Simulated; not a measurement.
# Response to strain in Cu

Consider Cu in the fcc (Cu type) structure (space group Fm-3m, No. 225; a = 3.630 Å; relaxed with 0.1 eV smearing). Axes: x, y, z lie along the cube axes.

Strains are applied to the cell and any free atomic positions relax; under biaxial strain the out-of-plane vector relaxes too.

Computed with Kohn–Sham DFT with the PBE functional, run with PAW and 420 eV plane waves, no spin-orbit coupling.

Notes on the quantities. energy relative to the base: free energy F.

| biaxial strain, plane normal [111], relaxed out of plane (%) | energy relative to the base (meV/atom) |
|---|---|
| -2.5 | 14.1 |
| -2.08 | ? |
| -1.67 | 6.0 |
| -1.25 | 3.3 |
| -0.83 | 1.4 |
| -0.42 | 0.4 |
| 0 | 0.0 |

Fit ΔE = Aε² + Bε³ (ε in %) to the rows shown and predict the withheld row.

Least squares on the printed values gives A = 1.95 and B = -0.12 meV/atom (largest residual 0.0 meV/atom); this predicts 9.5 meV/atom, and the run gives 9.6 meV/atom, in agreement.

No phonon test of stability was made. The final runs are not spin-polarised.
